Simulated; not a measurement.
**Alloy series in GaAs**

Start from GaAs in the zinc blende structure (space group F-43m, No. 216; a = 5.7456 Å).

The other end (x = 1) is CoAs in the zinc blende structure (space group F-43m, No. 216; non-magnetic; a hypothetical phase, not in the database extracts checked): 17.93 Å³/atom, gap zero; this end may not be an ambient phase.

Co replaces a fraction x of Ga; each row is one arrangement (x, atoms in the cell, starting space group or random), fully relaxed.

Calculations: PBE, PAW, 420 eV (scalar-relativistic without spin-orbit coupling).

Candidates:
(a) x(Co) = 0.25, 8 atoms, Amm2
(b) x(Co) = 0.25, 8 atoms, P-43m
(c) x(Co) = 0.667, 6 atoms, P3m1

Before the change:

| Property | Value |
|---|---|
| Shortest interatomic distance | 2.488 Å |

Order them by shortest interatomic distance, lowest first.

(c) x(Co) = 0.667, 6 atoms, P3m1 (2.185 Å), (b) x(Co) = 0.25, 8 atoms, P-43m (2.283 Å), (a) x(Co) = 0.25, 8 atoms, Amm2 (2.294 Å)

Each cell is one ordered arrangement of few atoms, which overstates ordering effects compared with a random alloy. Stability against distortions was not tested. Starting moments died away, wholly or in part, for x(Co) = 0.25, 8 atoms, Amm2, Ga → Co, x(Co) = 0.25, 8 atoms, P-43m and x(Co) = 0.667, 6 atoms, P3m1; another magnetic solution may exist. All final runs are without spin polarisation. The zero or small gap of GaAs can change with the level of theory.
